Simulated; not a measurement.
Cell and atoms of amorphous W$_{24}$C$_{12}$N$_{12}$: The frame is taken from the quench, at a set temperature of 300 K (mean kinetic temperature of the stretch 377 K), run with the CHGNet potential and a short-range wall. N atoms were pushed apart under 1.9 Å during the dynamics, to hinder bonds among them. The volume is set by the preparation, not predicted. It is a model cell: composition and starting density were chosen by hand, and all elements were melted together. Levels lie close to the Fermi energy in this frame, and no moments were tried. The stretch lasted under a few ps.

```xyz
48
Lattice="8.1810 0.0000 0.0000 0.0000 8.1810 0.0000 0.0000 0.0000 8.1810" Properties=species:S:1:pos:R:3 pbc="T T T"
W      6.6418     0.8507     2.7076
W      3.9868     7.3031     1.5800
W      6.6813     2.8313     8.1186
W      0.9998     6.4138     7.4958
W      1.9493     1.0455     6.2776
W      4.7379     1.8989     5.8652
W      0.4249     0.7762     0.6773
W      7.5253     4.2898     2.3892
W      7.2699     0.4050     6.1320
W      7.8283     6.6749     3.9841
W      4.8611     7.3247     7.0592
W      4.7015     3.4522     2.1052
W      8.1248     3.1806     5.1869
W      3.9921     4.8120     7.9933
W      3.5010     1.7895     0.3134
W      6.9694     6.6647     1.0367
W      2.5703     6.5056     5.2203
W      1.3028     3.6164     7.8152
W      3.1244     0.8319     3.5754
W      1.4502     2.5715     2.4567
W      2.8183     3.7798     4.8662
W      4.8432     5.4902     3.7448
W      2.2106     5.2659     2.3745
W      6.2809     4.8846     6.4736
C      6.4499     0.5352     0.5547
C      4.3511     5.4724     5.7929
C      5.5704     1.0821     7.6959
C      0.4590     5.2370     0.9440
C      2.9899     6.7509     8.0063
C      0.7969     7.5231     5.5207
C      3.2863     6.9430     3.3871
C      3.7231     0.2179     5.5297
C      2.2908     0.6623     1.6434
C      3.1870     3.0015     6.8013
C      2.7766     3.5633     1.2770
C      6.0257     4.7009     0.6507
N      0.1447     7.7110     2.3611
N      0.2114     1.9830     7.0886
N      0.2390     4.7024     6.5015
N      6.8766     6.7620     7.0442
N      5.8708     7.0499     2.8707
N      6.6158     1.7212     4.7566
N      1.1423     4.9790     4.1144
N      4.6193     1.2325     2.1881
N      1.4933     1.8873     4.3924
N      6.8421     4.7967     4.3496
N      7.6696     2.3618     1.8153
N      4.6937     3.1348     4.1332
```

Computed with PBE, scalar-relativistic without spin-orbit coupling (plane waves to 420 eV, PAW). Sampling: one k-point at (1/4, 1/4, 1/4); Fermi-Dirac width 0.1 eV; no spin polarisation. One k-point is coarse where levels lie close to the Fermi energy, as here: forces can move by some tenths of an eV/Å on a denser mesh.

Question: What static pressure (without the ions' kinetic part) does the frame have on this sampling and cutoff?

Answer: -0.49 GPa

Question: Give the forces on the atoms.

Answer: 
```
atom     Fx     Fy     Fz
----  -----  -----  -----
W1    -1.28  -0.58   0.00
W2     0.00   1.42  -1.76
W3    -0.77  -0.08   0.83
W4     0.72   0.23  -0.33
W5    -0.18  -1.18  -0.34
W6     1.75   0.95  -2.41
W7     1.09   0.38  -0.72
W8    -0.54   0.14  -0.03
W9     0.90  -1.03  -0.09
W10   -0.28   0.03  -0.12
W11   -0.57   0.44  -1.33
W12   -0.18  -1.43   1.07
W13   -0.12   1.01  -0.89
W14   -1.22  -0.23  -1.57
W15    1.08  -1.03   1.01
W16   -1.15  -0.13  -0.05
W17    1.67   1.11  -1.34
W18    0.93  -0.29   0.09
W19    1.49   0.62   1.11
W20    0.08  -0.68  -0.48
W21   -0.45  -0.28   0.15
W22    1.47  -0.64   1.17
W23   -0.24  -0.57  -0.14
W24    0.59   1.33  -0.35
C25   -0.05   0.21  -0.37
C26   -0.40  -0.49   0.81
C27   -0.46  -0.32   0.47
C28    0.86   0.63   1.17
C29   -0.63  -0.85   0.79
C30   -0.57   0.37   0.30
C31   -1.06  -1.33   0.51
C32    0.14  -1.33  -0.19
C33   -0.12  -0.05  -0.65
C34   -0.10   0.20   0.13
C35    0.80   1.26  -0.93
C36    0.03  -0.37   0.70
N37   -1.43   0.00   0.19
N38   -1.29   0.43  -0.33
N39   -0.69   0.18  -0.06
N40   -1.20  -0.59   1.12
N41    0.18  -0.38  -0.05
N42    0.84  -0.38  -0.22
N43    0.69   0.33   0.19
N44    0.32   0.23   0.78
N45    0.36   1.39   0.78
N46    0.06   0.48  -0.17
N47    0.91  -0.17   0.80
N48   -1.98   1.04   0.75
```
(forces in eV/Å)
